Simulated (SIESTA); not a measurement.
Worked example: self-consistent single point of BaF₂ (Fm-3m, 3 atoms in the cell) in SIESTA.

Computed with GGA PBE with spin-orbit coupling, numerical atomic orbitals TZP, PseudoDojo PBE fully relativistic norm-conserving potentials (rewritten from UPF to PSML) (SIESTA 5.4.2).

```
BaF2
1.0
    0.00000     3.10000     3.10000
    3.10000     0.00000     3.10000
    3.10000     3.10000     0.00000
Ba F
1 2
Cartesian
  0.00000   0.00000   0.00000
  1.55000   1.55000   1.55000
  4.65000   4.65000   4.65000
```

Reference input (self-consistent single point, DFT, GGA PBE, numerical atomic orbitals TZP, PseudoDojo PBE standard norm-conserving potentials (rewritten from UPF to PSML)): XC.functional = GGA; XC.authors = PBE; potentials = PseudoDojo PBE standard; PAO.BasisSize = TZP; PAO.EnergyShift = 0.005 Ry; MeshCutoff = 300 Ry; kgrid.MonkhorstPack = 6 6 6; OccupationFunction = FD; ElectronicTemperature = 10 meV; MaxSCFIterations = 150; SCF.Mixer.Method = Pulay; SCF.Mixer.Weight = 0.1. This run's input differs from it in these lines:

```diff
@@ -1,2 +1,2 @@
-# files in the folder: Ba.psml F.psml (PseudoDojo PBE standard)
+# files in the folder: Ba.psml F.psml (PseudoDojo PBE fully relativistic)
 SystemName  BaF2
@@ -35,2 +35,8 @@
 ElectronicTemperature        10.0 meV
+Spin                         spin-orbit
+%block DM.InitSpin
+  1 0.00 0.00 0.00
+  2 0.00 0.00 0.00
+  3 0.00 0.00 0.00
+%endblock DM.InitSpin
```

The program printed (abridged):

```
        iscf     Eharris(eV)        E_KS(eV)     FreeEng(eV)     dDmax    Ef(eV) dHmax(eV)
   scf:    1    -2102.506622    -2106.715719    -2106.715719  1.341163 -7.991084  7.998647
     spin moment: {S} , |S| = {   -0.00000    0.00000    0.00000 }     0.00000
   scf:    2    -2108.303714    -2107.539574    -2107.539574  0.189103 -7.956103  6.116453
     spin moment: {S} , |S| = {    0.00000    0.00000   -0.00000 }     0.00000
   scf:    3    -2109.001004    -2108.687606    -2108.687606  0.825078 -8.176351  0.454536
     spin moment: {S} , |S| = {    0.00000    0.00000   -0.00000 }     0.00000
   [... lines left out ...]
     spin moment: {S} , |S| = {   -0.00000   -0.00000   -0.00000 }     0.00000
   scf:    8    -2108.707778    -2108.707794    -2108.707794  0.001210 -8.297560  0.033457
     spin moment: {S} , |S| = {    0.00000   -0.00000    0.00000 }     0.00000
   scf:    9    -2108.707841    -2108.707831    -2108.707831  0.004272 -8.300835  0.000289
     spin moment: {S} , |S| = {   -0.00000    0.00000   -0.00000 }     0.00000
   scf:   10    -2108.707831    -2108.707831    -2108.707831  0.000004 -8.300836  0.000258
     spin moment: {S} , |S| = {    0.00000   -0.00000    0.00000 }     0.00000
SCF Convergence by DM+H criterion
max |DM_out - DM_in|         :     0.0000040969
max |H_out - H_in|      (eV) :     0.0002577423
SCF cycle converged after 10 iterations

Using DM_out to compute the final energy and forces

siesta: E_KS(eV) =            -2108.7078

siesta: E_KS - E_eggbox =     -2108.7078

siesta: Atomic forces (eV/Ang):
     1    0.000000    0.000000   -0.000000
     2    0.000041    0.000041    0.000041
     3   -0.000041   -0.000041   -0.000041
   Tot    0.000000    0.000000    0.000000
   Max    0.000041
   Res    0.000034    sqrt( Sum f_i^2 / 3N )
   Max    0.000041    constrained

Stress tensor Voigt[x,y,z,yz,xz,xy] (kbar):      -12.46      -12.46      -12.46       -0.05       -0.05       -0.05
(Free)E + p*V (eV/cell)    -2108.2446
Target enthalpy (eV/cell)    -2108.7078

   [... lines left out ...]
siesta: FreeEng =     -2108.707831
   [... lines left out ...]
siesta:    -0.007775   -0.000030   -0.000030
siesta:    -0.000030   -0.007775   -0.000030
siesta:    -0.000030   -0.000030   -0.007775

siesta: Cell volume =         59.582000 Ang**3

siesta: Pressure (static):
siesta:                Solid            Molecule  Units
siesta:           0.00008468          0.00008471  Ry/Bohr**3
siesta:           0.00777531          0.00777746  eV/Ang**3
siesta:          12.45741557         12.46086386  kBar
```

The run converged in 10 iterations. Against the reference run the pressure goes from 1.40 to 1.25 GPa and the gap on the mesh goes from 6.238 to 6.223 eV. The full log also holds: “initDM: WARNING: atom 1 has a closed-shell and cannot be polarized”.

The starting cell has typed, rounded lattice constants, without a prior relaxation at this level. Values carry the incompleteness of an atom-centred basis. The basis of the alkali or alkaline-earth atoms may lack their empty d shell, which can raise the gap.

Cost on one core of a shared machine: roughly 40 s.
